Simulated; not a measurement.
Functionals compared on H on the unreconstructed (100) surface of rock-salt YN (top plane N + Y), one in a 2x2 cell, started at the site 'top Y', in the program (plane waves, PAW). The structure was relaxed with PBE; the other rows are single points on it, each with its references at the same level. Adsorption energies are against the clean slab and half an H2 molecule; positive means less stable than these. Cutoff 420 eV (500 eV for r2SCAN). The points keep PBE's geometry and the start's symmetry, so the relaxation of a polaron and the settling of charge on one site are left out.

Model: 33-atom slab, 7.2 Å thick at the start under the adsorbate (thin: gaps and levels are the slab's own), 3x3x1 mesh, Fermi-Dirac 0.01 eV, dipole correction, 16 atoms held, the rest relaxed; start symmetry kept, which holds H directly over Y, so this need not be a minimum; larger cells not searched; spin-polarised, no spin-orbit, no U, no dispersion correction.

```csv
functional,adsorption energy (eV),work function of the top face (eV),magnetic moment of the cell (μB),rough cost of the single point
PBE,1.70,5.02,0.52,–
RPBE,1.70,4.96,0.52,roughly 2.5 core-minutes
r2SCAN,1.81,5.07,0.55,around 4 core-minutes (rough)
```

The program is a quantum-chemistry and plane-wave code.
